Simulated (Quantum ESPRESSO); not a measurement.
A self-consistent single point of CrGa4 (I4mm, 5 atoms in the cell) with Quantum ESPRESSO.

Method: LDA (PZ), GBRV 1.5 ultrasoft (LDA) pseudopotentials (plane waves; Quantum ESPRESSO 7.5).

The change in words: lattice scaled by 0.98; K_POINTS: automatic 4 4 4 0 0 0 → automatic 5 5 5 0 0 0. Reference geometry:
```
CELL_PARAMETERS angstrom
      2.81304    -2.81304     2.81304
      2.81304     2.81304     2.81304
     -2.81304    -2.81304     2.81304
ATOMIC_POSITIONS crystal
  Cr 0.00889 0.00000 0.99111
  Ga 0.00000 0.00000 0.50000
  Ga 0.00000 0.50000 0.00000
  Ga 0.50000 0.00000 0.00000
  Ga 0.50000 0.50000 0.50000
```

Reference input (self-consistent single point, DFT, LDA (PZ), plane waves, GBRV 1.5 ultrasoft (LDA) pseudopotentials): ecutwfc = 50 Ry; ecutrho = 400 Ry; occupations = smearing; smearing = fd; degauss = 0.0073499 Ry; potentials = {Cr: cr_lda_v1.5.uspp.F.UPF, Ga: ga_lda_v1.4.uspp.F.UPF}; K_POINTS = automatic 4 4 4 0 0 0; conv_thr = 1e-11 Ry; mixing_beta = 0.3. This run's input differs from it in these lines:

```diff
@@ -9,4 +9,4 @@
   ibrav = 7,
-  A = 5.62607000,
-  C = 5.62607000,
+  A = 5.51354800,
+  C = 5.51354800,
   nat = 5,
@@ -33,3 +33,3 @@
 K_POINTS automatic
-4 4 4  0 0 0
+5 5 5  0 0 0
```

Output, abridged:

```
     Self-consistent Calculation

     iteration #  1     ecut=    50.00 Ry     beta= 0.30

     total energy              =   -1814.63486696 Ry
     estimated scf accuracy    <      63.84560011 Ry

     iteration #  2     ecut=    50.00 Ry     beta= 0.30

     negative rho (up, down):  3.408E-04 0.000E+00

     total energy              =   -1833.79547605 Ry
     estimated scf accuracy    <      16.15550154 Ry

     iteration #  3     ecut=    50.00 Ry     beta= 0.30

     negative rho (up, down):  1.375E-04 0.000E+00

     total energy              =   -1835.28968597 Ry
     estimated scf accuracy    <       1.50180921 Ry

   [... 17 blocks of this kind left out ...]

     iteration # 21     ecut=    50.00 Ry     beta= 0.30

     negative rho (up, down):  2.514E-04 0.000E+00

     total energy              =   -1835.45115305 Ry
     estimated scf accuracy    <          1.0E-10 Ry

     iteration # 22     ecut=    50.00 Ry     beta= 0.30

     negative rho (up, down):  2.514E-04 0.000E+00
     End of self-consistent calculation

     the Fermi energy is    11.7313 ev

!    total energy              =   -1835.45115305 Ry
     estimated scf accuracy    <          1.1E-12 Ry
     smearing contrib. (-TS)   =      -0.00109083 Ry
     internal energy E=F+TS    =   -1835.45006222 Ry

     convergence has been achieved in  22 iterations

     negative rho (up, down):  2.514E-04 0.000E+00

     Forces acting on atoms (cartesian axes, Ry/au):

     atom    1 type  1   force =    -0.03333255    0.00000000    0.00000000
     atom    2 type  2   force =     0.00833314    0.00542405   -0.00542405
     atom    3 type  2   force =     0.00833314    0.00542405    0.00542405
     atom    4 type  2   force =     0.00833314   -0.00542405    0.00542405
     atom    5 type  2   force =     0.00833314   -0.00542405   -0.00542405

     Total force =     0.040301     Total SCF correction =     0.000001

     negative rho (up, down):  2.514E-04 0.000E+00
          total   stress  (Ry/bohr**3)                   (kbar)     P=        3.67
   0.00001989  -0.00000000   0.00000000            2.93       -0.00        0.00
  -0.00000000   0.00002744  -0.00000000           -0.00        4.04       -0.00
   0.00000000  -0.00000000   0.00002744            0.00       -0.00        4.04

   JOB DONE.
```

The run converged in 22 iterations. Against the reference run the free energy falls by 10.1 meV/atom, the pressure goes from -5.55 to 0.37 GPa and the largest force goes from 0.713 to 0.857 eV/Å. The lattice and the k-mesh changed together, and both meshes are coarse for a metal, so the energy difference isn't that of the compression alone: the mesh can account for a comparable part of it.

The starting cell comes from a database of computed structures (which also holds hypothetical and non-ambient phases and stackings), without a prior relaxation at this level. Its lattice was rescaled by up to half a per cent. One atom was moved a little off its site on purpose. For this run, on top of that: lattice scaled by 0.98. Spin polarisation is off.

Cost on one core of a shared machine: roughly 4 min.
